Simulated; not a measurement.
Subject: the energy difference between two polymorphs of BaTiO3, cell A over cell B, with B held at a strained lattice. The value is E(A) − E(B), in meV per atom.

A: BaTiO3 (R3m), 5 atoms in the cell; spin state with PBE: run without spin, k-point mesh 8×8×8 on the run's own vectors.
```
CELL_PARAMETERS angstrom
      2.86378     1.65340     2.35704
     -2.86378     1.65340     2.35704
      0.00000    -3.30680     2.35704
ATOMIC_POSITIONS crystal
  Ba 0.99646 0.99646 0.99646
  Ti 0.48216 0.48216 0.48216
  O  0.51319 0.51319 0.02391
  O  0.51319 0.02391 0.51319
  O  0.02391 0.51319 0.51319
```

B: BaTiO3 (P4mm), 5 atoms in the cell, strained: lattice held at the given values; spin state with PBE: run without spin, k-point mesh 8×8×7 on the run's own vectors.
```yaml
crystal:
  lattice:
    - [3.99038, 0.00000, 0.00000]
    - [0.00000, 3.99038, 0.00000]
    - [0.00000, 0.00000, 4.10266]
  atoms:
    - { symbol: Ba, position: [0.50000, 0.50000, 0.58522] }
    - { symbol: Ti, position: [0.00000, 0.00000, 0.10212] }
    - { symbol: O, position: [0.00000, 0.50000, 0.06239] }
    - { symbol: O, position: [0.50000, 0.00000, 0.06239] }
    - { symbol: O, position: [0.00000, 0.00000, 0.54786] }
```

Computed with an electronic-structure code (plane waves, PAW), its PAW set soft_1, cutoff 500 eV. The structures are at rest with PBE, within the held lattices; other levels are single points on them. Neutral cells; Fermi-Dirac smearing of at most 0.05 eV in the solids, energies taken to zero width. The lattices are those relaxed with PBE or held as stated, so at other levels the solids can be strained. A dispersion term (D3(BJ), or D4 for r2SCAN) was computed beside these levels and is taken off wherever the name lacks it. Space groups of crystals are read within 0.01 Å. Nuclei at rest; no vibrational terms. Cells are local rest points, mostly with their start's symmetry. The runs are scalar-relativistic, without spin-orbit coupling.

Task: Estimate the value that r2SCAN returns for this input.

Result: 1 meV/atom for A less B, too close to call.

The program is a first-principles code.
